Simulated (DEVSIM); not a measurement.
Device: Ti/ZrO2/p-Si capacitor, at 250 K.

| layer (left to right) | material | thickness (nm) | Na (cm⁻³) |
|---|---|---|---|
| 1 | ZrO2 | 3.60 | - |
| 2 | Si | 3600 | 2.5e16 |

Metal gate on the left, work function 4.33 eV. Fixed charge at the semiconductor interface 0 cm⁻² (in units of +e); interface traps 1.7e11 cm⁻² eV⁻¹, uniform in energy, neutral level at 0.7 of the gap above the valence band.

The device is made up for the run: typed textbook-type constants, with dimensions and the other settings drawn at random. Values at 300 K; Nc and Nv go as T^1.5, mobilities as T to minus their exponent, the gap by Varshni's rule with the affinity fixed.

| parameter | ZrO2 | Si |
|---|---|---|
| gap (eV) | 5.7 | 1.124 |
| affinity (eV) | 2.6 | 4.05 |
| permittivity | 25 | 11.7 |
| Nc (cm⁻³) | - | 2.86e19 |
| Nv (cm⁻³) | - | 3.1e19 |
| Varshni α (eV/K) | - | 0.000473 |
| Varshni β (K) | - | 636 |

Model (solved in DEVSIM): 1D Poisson equation in equilibrium, Boltzmann statistics, complete ionisation; no quantum confinement or tunnelling. Metal contacts follow the ideal Schottky-Mott rule: no Fermi-level pinning, no interface dipoles.

The interface trap density was swept, all else fixed.

```csv
interface trap density (cm^-2 eV^-1),flat-band voltage (V),minimum of the low-frequency capacitance (μF/cm²)
0,-0.71,0.0550
1e10,-0.71,0.0566
1e11,-0.71,…
1.7e11,-0.71,0.0816
3e11,-0.71,0.102
1e12,-0.72,0.208
2e12,-0.74,0.354
```

Complete the blanks.


- 1e11, minimum of the low-frequency capacitance (μF/cm²): 0.0707
